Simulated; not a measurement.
The reference is Mg2Si (space group Fm-3m, No. 225; a = 6.3379 Å).

Modification: an isotropic linear strain of −5.70 %, atoms relaxed at fixed cell.

Levels (PAW): r2SCAN (500 eV, no SOC); HSE06+SOC (420 eV, noncollinear with spin-orbit coupling).

The geometry is relaxed with r2SCAN.

| Quantity | Value |
|---|---|
| r2SCAN valence-band top at Γ | 0.00, 0.00, 0.00 eV |
| r2SCAN lowest conduction level above the VBM at special points | X 0.21 eV; U 1.03 eV; K 1.03 eV; Γ 3.14 eV |

Question: Predict the valence-band top at Γ and lowest conduction level above the VBM at special points from HSE06+SOC.

Answer: The valence-band top at Γ (three highest Kramers pairs, from the VBM) becomes 0.00, 0.00, -0.04 eV (r2SCAN: 0.00, 0.00, 0.00 eV); the lowest conduction level above the VBM at special points changes from X 0.21 eV; U 1.03 eV; K 1.03 eV; Γ 3.14 eV to X 0.32 eV; U 1.17 eV; K 1.17 eV; Γ 3.44 eV. The threefold valence maximum splits by Δso ≈ 39 meV.

Single points use the geometry relaxed with r2SCAN. HSE06 gaps are upper bounds (no full band path). The spin-orbit shifts are approximate. The levels and masses belong to the bands next to the band gap. Stability against distortions was not tested.
